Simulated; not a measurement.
What x(Al) = 0.75, 8 atoms, P-4m2 does to GaAs

The parent structure is GaAs in the zinc blende structure (space group F-43m, No. 216; a = 5.659 Å).

The other end (x = 1) is AlAs in the zinc blende structure (space group F-43m, No. 216): 22.84 Å³/atom, gap 1.34 eV.

It is then changed as follows: Al replaces 75.0 % of the Ga, ordered in a cell of 8 atoms (starting symmetry P-4m2) and fully relaxed.

Method: PBEsol, scalar-relativistic without spin-orbit coupling, earlier PAW set. Settings: 8×8×3 k-points, 0.05 eV Fermi–Dirac smearing, for the changed cell.

The volume per atom increases by 0.14 Å³, from 22.66 Å³ to 22.80 Å³ and the density shrinks by 1.20 g/cm³ to 4.10 g/cm³. The band gap increases by 0.91 eV (0.42 eV → 1.33 eV) and the valence-band top at Γ (three highest levels, from the VBM) becomes 0.00, 0.00, -0.02 eV (base: 0.00, 0.00, 0.00 eV). The mixing energy comes out as +2 meV/atom and the bowing parameter b of this ordering, from Eg = [1−x] Eg[0] + x Eg[1] − b x [1−x], is -1.2 eV. This b is not the bowing of a single band edge: the gap of GaAs is direct at Γ, while that of AlAs is indirect, with its conduction-band minimum near X, so the lowest gap changes character between the ends. The mixing energy is small enough for the k-mesh to matter (10×10×10 for the end compounds), so it shows only that mixing costs very little. The mean first-shell distances is Ga–As 2.455 Å (end compound 2.451 Å), Al–As 2.456 Å (end compound 2.457 Å).

Final structure:

```
CELL_PARAMETERS angstrom
      4.01105     0.00000     0.00000
      0.00000     4.01105     0.00000
      0.00000     0.00000    11.33727
ATOMIC_POSITIONS crystal
  As 0.50000 0.00000 0.37480
  As 0.00000 0.50000 0.12492
  As 0.50000 0.00000 0.87508
  As 0.00000 0.50000 0.62520
  Al 0.00000 0.00000 0.75033
  Al 0.50000 0.50000 0.50000
  Al 0.00000 0.00000 0.24967
  Ga 0.50000 0.50000 0.00000
```

Each cell is one ordered arrangement of few atoms, which overstates ordering effects compared with a random alloy. Whether these cells are dynamically stable was not tested.
